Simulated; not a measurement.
## TiGeS3 (Pnma, No. 62)

Method: PBEsol (plane waves, PAW).

Settings: plane-wave cutoff 520 eV, 4×10×4 k mesh (along the axes of the cell as run), Fermi–Dirac smearing 0.01 eV, no spin polarisation, scalar-relativistic PAW data made under PBE.

Cell: measured lattice: a = 8.9263 Å, b = 3.4673 Å, c = 13.2596 Å, α = β = γ = 90.00°.

```
Property                                                  Value
-------------------------------------------  ------------------
band gap                                     0.14 eV (indirect)
smallest direct gap on the k points sampled             0.23 eV
direct gap at Γ                                         0.51 eV
```

Note: the atoms are relaxed with PBEsol, while the cell is held at the measured lattice (pressure -1.0 GPa).

Spin–orbit coupling is not included.
